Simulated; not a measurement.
Starting geometry of a relaxation of a model of amorphous Si₂₄O₅₁Mo, as a machine-learned potential (CHGNet) left it. It is a model cell: composition and starting density were chosen by hand, and all elements were melted together.

```
MoO51Si24
1.0
   10.45868     0.00000     0.00000
    0.00000    10.45868     0.00000
    0.00000     0.00000    10.45868
Si O Mo
24 51 1
Cartesian
  6.32992   1.72186   2.98492
  3.04377   0.41894   5.05616
  9.94428   9.42795   8.49276
  3.71616   8.56544   1.44844
  2.43749   7.97504   4.43308
 10.20691   1.26473   6.96145
  2.19306   2.54493   7.15124
  6.75755   2.45804   0.01628
 10.05684   8.97763   5.59422
  5.84442   6.83666  10.44531
  4.14429   3.94677   3.39862
  2.82171   4.87297   5.29767
 10.06368   6.35782   2.16005
  2.38999   0.52353   1.99984
 10.20970   5.16229   5.19194
  7.37329   6.28119   2.55277
  5.94590   0.05159   5.26576
  7.58827   0.76077   7.97409
  9.60019   3.58086   0.75550
  4.29638   4.49614   0.37871
  1.95253   2.75811  10.22077
  7.03773   7.84506   5.11347
  8.64640   3.46940   3.49020
  1.06153   8.65468   0.66803
  3.05562   9.26213   5.22297
  4.91196   2.51473   3.12682
  3.10129   7.97619   2.88301
  6.77664   6.86252   6.40876
  9.53095   2.87902   2.23975
  5.84647   8.90299   5.35669
  8.34029   9.84973   8.55576
  2.54392   3.94590   3.85321
  7.46571   2.46507   3.88781
  1.09531  10.04515   1.55322
  7.85002   4.82006   3.04983
  0.67591   7.40422   1.60682
  4.57296   0.88822   5.28152
  3.79382  10.18570   1.68979
  6.92481   7.01001   9.21111
  2.42639   2.23300   8.75056
  9.21711   5.81017   6.36437
  0.78240   8.34526   4.64059
  4.62807   5.85026   9.97807
  6.57590   6.01716   1.18780
  1.20470   5.07271   5.82201
 10.09254   0.18629   5.68118
  6.69931   0.47303   6.64672
 10.34919   5.88497   3.69257
  8.55938   8.49246   5.06671
  0.31373   0.34481   8.21940
 10.18141   8.45856   7.17429
  0.33048   2.97531  10.28929
  9.95056   5.15335   1.04661
  2.35456   0.82979   3.61225
  5.39787   3.35333  10.40280
  2.35517   1.13053   6.32600
  6.75650   1.44466   9.19170
  5.14899   8.10439   0.80588
  2.75615   4.15178  10.44568
  6.63031   7.04388   3.76481
  8.14689   3.35434   0.01907
  0.03342   8.74404   9.85871
  9.54761   3.71319   4.80041
  2.36095   1.81720   1.03004
  4.32533   4.75405   1.98811
  2.60695   8.32209   0.24407
  6.44638   0.26031   3.71087
  2.90525   6.60078   5.12131
  8.66292   7.19118   2.16224
  8.72373   1.77540   7.40799
  4.55831   4.74911   4.77465
  3.07751   3.79640   6.63444
  7.12823   4.43563   7.84422
  6.71803   1.58499   1.40592
  0.56187   2.66415   6.90739
  7.78688   5.99149   7.69959
```

These are PBE, scalar-relativistic without spin-orbit coupling (plane waves to 420 eV, PAW) values and carry that method's errors. Sampling: the zone centre alone; Fermi-Dirac width 0.02 eV; no spin polarisation. The cell may change its volume and shape.

Cut-offs for bonds: Si-Si 2.60 Å, Si-O 1.96 Å, Si-Mo 2.74 Å, O-O 1.58 Å, O-Mo 2.42 Å, Mo-Mo 3.04 Å. Two cations that share two anions don't count as bonded, nor two that share one unless they lie closer than Si-Si 2.38 Å, Si-Mo 2.66 Å, Mo-Mo 2.95 Å.

### Question
What does the relaxation do?

### Answer
The energy falls by 40 meV/atom in 25 steps, and the largest force component goes from 2.01 to 0.007 eV/Å. Self-consistency was reached. The volume changes by +4.9 %, to 1200.6 Å³ (the energy change holds a step of up to some meV/atom where a fresh plane-wave basis is taken at the new cell). Stress components of up to 0.0 GPa stay. Mean coordination at one set of cut-offs (metal atoms count anions alone where O, N, F or Cl are present): Si 4.04 to 4.04, O 1.98 to 1.98, Mo 4.00 to 4.00. A later run seeded with moments lost them.

### Question
Which 6 atoms move most, and how (Å, apart from the cell's own change and a common shift)?

### Answer

```csv
atom,dx,dy,dz
O30,0.75,0.35,0.31
O33,-0.29,0.70,0.37
O67,0.38,0.61,0.40
O60,0.07,0.69,-0.33
O57,0.68,0.26,0.20
O37,0.03,-0.72,-0.19
```
